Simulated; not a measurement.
# A constructed model of the (100) surface of germanium, top plane replaced by bridging Te, 1x1 (bottom of the slab: dihydride, held)

Computed with PBE (plane waves to 420 eV, PAW).

Slab: 10 atoms, 11.3 Å thick at the start with caps and adatoms (thin: gaps and levels are the slab's own); k 7x7x1, smearing 0.025 eV, dipole-corrected; 4 atoms held, the rest relaxed; start symmetry kept, larger cells not searched; no spin (in PBE a spin-polarised start ends no clearly lower), no spin-orbit, no U. The slab shows no gap on its mesh. It is one candidate, not shown to be the stable structure of the face.

```
Quantity                                                         Value
-----------------------------  ---------------------------------------
work function of the top face                                  4.23 eV
energy released by relaxation                                 0.001 eV
cost                           about 2.6 core-minutes (a rough figure)
```
